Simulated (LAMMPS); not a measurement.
Segregation of Al to boundaries in Cu (fcc) at 0 K.

Level of theory: classical force field (static), pair style eam/alloy, file AlCu.eam.alloy (LAMMPS).

| boundary | strongest binding | binding sites | boundary energy |
|---|---|---|---|
| Σ17 symmetric tilt [001] (410) | -0.41 eV | 13 % | 0.895 J/m² |
| Σ17 symmetric tilt [1-10] (223) | -0.13 eV | 13 % | 0.559 J/m² |
| Σ21 symmetric tilt [111] (4-51) | -0.27 eV | 40 % | 0.741 J/m² |
| Σ27 symmetric tilt [1-10] (552) | -0.15 eV | 33 % | 0.815 J/m² |
| Σ3 symmetric tilt [1-10] (112) | -0.11 eV | 11 % | 0.536 J/m² |
| Σ37 symmetric tilt [001] (610) | -0.42 eV | 23 % | 0.807 J/m² |
| Σ39 symmetric tilt [111] (5-72) | -0.30 eV | 53 % | 0.859 J/m² |
| Σ51 symmetric tilt [1-10] (772) | -0.19 eV | 33 % | 0.795 J/m² |
| Σ65 symmetric tilt [001] (810) | -0.28 eV | 42 % | 0.716 J/m² |
| Σ89 symmetric tilt [001] (850) | -0.30 eV | 50 % | 0.817 J/m² |

Caution (row Σ27 symmetric tilt [1-10] (552)): the lowest energy was reached by under three starts, so a lower structure may have been missed.
